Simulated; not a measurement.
Base system: TlBiS2 (space group R-3m, No. 166).

```xyz
4
Lattice="2.0786 1.2001 7.4447 -2.0786 1.2001 7.4447 0.0000 -2.4002 7.4447" Properties=species:S:1:pos:R:3 pbc="T T T"
Tl     0.0000     0.0000    11.1671
Bi     0.0000     0.0000     0.0000
S      0.0000     0.0000     5.8776
S      0.0000     0.0000    16.4566
```

Cartesian axes are those of the cell as printed.

Calculations: plane-wave PAW DFT at the PBE level (unnamed code 420 eV), no SOC.

The change: the cell is compressed by 1.20 % along x with no lateral relaxation, atoms relaxed at fixed cell.

### Question
Predict the stress tensor and what it implies for the stiffness.

### Answer
Stress of the strained cell less that of the base (GPa, compression positive):
```
   0.95    0.00    0.00
   0.00    0.28    0.14
   0.00    0.14    0.35
```

Then −Δσ_ii/ε with ε = -0.0120 gives relaxed-ion elastic constants: C11 ≈ 79 GPa, C12 ≈ 23 GPa and C13 ≈ 29 GPa.

Whether these cells are dynamically stable was not tested.
